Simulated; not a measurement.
**Response to strain in Ir**

Base system: Ir in the fcc (Cu type) structure (space group Fm-3m, No. 225; a = 3.8716 Å; relaxed with 0.1 eV smearing).

Strains are applied to the cell and any free atomic positions relax.

Level of theory: PBE, PAW, cutoff 420 eV, scalar-relativistic without spin-orbit coupling.

Candidates:
(a) isotropic strain +0.50 %
(b) isotropic strain +3.00 %
(c) isotropic strain +2.00 %

Notes on the quantities. energy relative to the base: free energy F.

### Question
Order them by energy relative to the base, lowest first.

### Answer
(a) isotropic strain +0.50 % (+3.5 meV/atom), (c) isotropic strain +2.00 % (+52 meV/atom), (b) isotropic strain +3.00 % (+112 meV/atom)

Stability against distortions was not tested. The final runs are not spin-polarised.
